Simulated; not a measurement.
(GaP)4/(GaAs)10 zinc blende (001) superlattice on GaAs, space group P-4m2.

```
CELL_PARAMETERS angstrom
      4.06417     0.00000     0.00000
      0.00000     4.06417     0.00000
      0.00000     0.00000    39.29983
ATOMIC_POSITIONS crystal
  Ga 0.00000 0.00000 0.00049
  P  0.50000 0.00000 0.03428
  Ga 0.50000 0.50000 0.06806
  P  0.00000 0.50000 0.10176
  Ga 0.00000 0.00000 0.13547
  P  0.50000 0.00000 0.16918
  Ga 0.50000 0.50000 0.20288
  P  0.00000 0.50000 0.23665
  Ga 0.00000 0.00000 0.27044
  As 0.50000 0.00000 0.30690
  Ga 0.50000 0.50000 0.34334
  As 0.00000 0.50000 0.37987
  Ga 0.00000 0.00000 0.41639
  As 0.50000 0.00000 0.45291
  Ga 0.50000 0.50000 0.48943
  As 0.00000 0.50000 0.52594
  Ga 0.00000 0.00000 0.56245
  As 0.50000 0.00000 0.59896
  Ga 0.50000 0.50000 0.63547
  As 0.00000 0.50000 0.67197
  Ga 0.00000 0.00000 0.70848
  As 0.50000 0.00000 0.74499
  Ga 0.50000 0.50000 0.78150
  As 0.00000 0.50000 0.81802
  Ga 0.00000 0.00000 0.85454
  As 0.50000 0.00000 0.89106
  Ga 0.50000 0.50000 0.92759
  As 0.00000 0.50000 0.96403
```

Method: PBE (plane waves to 420 eV, PAW). Spin–orbit coupling is left out; PBE gaps are too small against experiment. Its k-point mesh 8×8×1, Fermi–Dirac width 0.01 eV.

**Question.** List the levels next to the gap at Γ of this cell's own (folded) zone, from the top of the valence band (the table ends after a fixed count of bands, which can cut a degenerate set).

**Answer.** 
```
band  E − E_v (eV)
----  ------------
v4          -0.244
v3          -0.032
v2          -0.032
v1           0.000
c1           0.356
c2           1.029
c3           1.111
c4           1.324
```
